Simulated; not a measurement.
Starting geometry of a relaxation of a model of amorphous Ti20O43B2, as a machine-learned potential (CHGNet) left it. It is a model cell: composition and starting density were chosen by hand, and all elements were melted together.

```
Ti20B2O43
1.0
    9.27690     0.00000     0.00000
    0.00000     9.27690     0.00000
    0.00000     0.00000     9.27690
Ti O B
20 43 2
Direct
  0.04610   0.81274   0.12996
  0.15588   0.45192   0.23210
  0.26850   0.02083   0.65516
  0.05536   0.26840   0.85660
  0.36808   0.47839   0.99062
  0.27718   0.46078   0.61709
  0.93494   0.12708   0.18490
  0.31384   0.99151   0.26784
  0.96146   0.33010   0.45938
  0.30832   0.83792   0.94827
  0.60272   0.42014   0.71987
  0.54218   0.14085   0.07201
  0.50107   0.22469   0.42305
  0.69983   0.52369   0.40345
  0.77307   0.16098   0.62699
  0.69841   0.65167   0.00866
  0.02722   0.59306   0.86839
  0.44757   0.70357   0.22810
  0.77012   0.75634   0.64689
  0.71849   0.96068   0.32833
  0.55118   0.89777   0.25225
  0.77190   0.96905   0.71983
  0.64316   0.23279   0.76151
  0.64816   0.01948   0.94758
  0.16324   0.39202   0.44925
  0.93171   0.67320   0.70576
  0.63203   0.08620   0.48077
  0.07590   0.62308   0.20940
  0.27281   0.64611   0.56939
  0.15603   0.87629   0.57027
  0.20497   0.37444   0.04238
  0.21940   0.63865   0.92826
  0.27558   0.80526   0.16217
  0.89504   0.14423   0.42990
  0.00892   0.30590   0.24814
  0.41630   0.48134   0.79131
  0.12485   0.02063   0.23501
  0.72384   0.13496   0.19257
  0.37548   0.89930   0.76987
  0.42063   0.16972   0.24657
  0.97153   0.15140   0.99647
  0.44620   0.35074   0.57081
  0.65220   0.62869   0.21953
  0.47419   0.68711   0.02146
  0.13150   0.44412   0.74334
  0.89023   0.50826   0.39104
  0.68361   0.50554   0.88993
  0.35499   0.52487   0.22216
  0.21259   0.16193   0.77686
  0.75200   0.36149   0.56018
  0.60038   0.37244   0.33277
  0.95416   0.22869   0.68467
  0.37981   0.01215   0.04730
  0.64042   0.60533   0.59093
  0.67513   0.78463   0.84373
  0.88441   0.91490   0.20594
  0.77568   0.82075   0.46112
  0.89618   0.70089   0.01102
  0.11064   0.88260   0.95670
  0.34499   0.81573   0.40146
  0.94847   0.43166   0.92937
  0.49358   0.31921   0.01270
  0.33729   0.08830   0.48054
  0.69470   0.93385   0.84466
  0.25214   0.77980   0.51203
```

Method: PBE, scalar-relativistic without spin-orbit coupling (plane waves to 420 eV, PAW). Sampling: the zone centre alone; Fermi-Dirac width 0.02 eV; no spin polarisation. The cell may change its shape at fixed volume.

Bonds are counted up to Ti-Ti 3.12 Å, Ti-O 2.46 Å, Ti-B 2.49 Å, O-O 1.58 Å, O-B 1.80 Å, B-B 1.97 Å. Two cations that share two anions don't count as bonded, nor two that share one unless they lie closer than Ti-Ti 3.04 Å, Ti-B 2.42 Å, B-B 1.80 Å.

Question: What does the relaxation do?

Answer: The energy falls by 31 meV/atom in 33 steps, and the largest force component goes from 0.51 to 0.026 eV/Å. The calculation finished and met its thresholds. Stress components of up to 2.3 GPa stay. Mean coordination at one set of cut-offs (metal atoms count anions alone where O, N, F or Cl are present): Ti 5.50 to 5.30, O 2.70 to 2.60, B 3.00 to 3.00.

Question: Which 12 atoms move most, and how (Å, apart from the cell's own change and a common shift)?

Answer: 
```json
[
 {"atom": "O52", "dx": "-0.33", "dy": "-0.85", "dz": "0.79"},
 {"atom": "O23", "dx": "-0.48", "dy": "0.02", "dz": "-0.90"},
 {"atom": "O60", "dx": "0.34", "dy": "-0.89", "dz": "0.21"},
 {"atom": "O50", "dx": "0.50", "dy": "0.06", "dz": "0.68"},
 {"atom": "O45", "dx": "-0.48", "dy": "-0.22", "dz": "-0.61"},
 {"atom": "O37", "dx": "0.20", "dy": "0.66", "dz": "0.40"},
 {"atom": "O32", "dx": "-0.42", "dy": "-0.59", "dz": "-0.05"},
 {"atom": "O34", "dx": "0.40", "dy": "0.36", "dz": "0.35"},
 {"atom": "O42", "dx": "-0.09", "dy": "0.43", "dz": "-0.39"},
 {"atom": "O29", "dx": "-0.20", "dy": "0.12", "dz": "0.51"},
 {"atom": "O41", "dx": "0.29", "dy": "-0.26", "dz": "0.40"},
 {"atom": "O51", "dx": "0.46", "dy": "0.00", "dz": "0.30"}
]
```
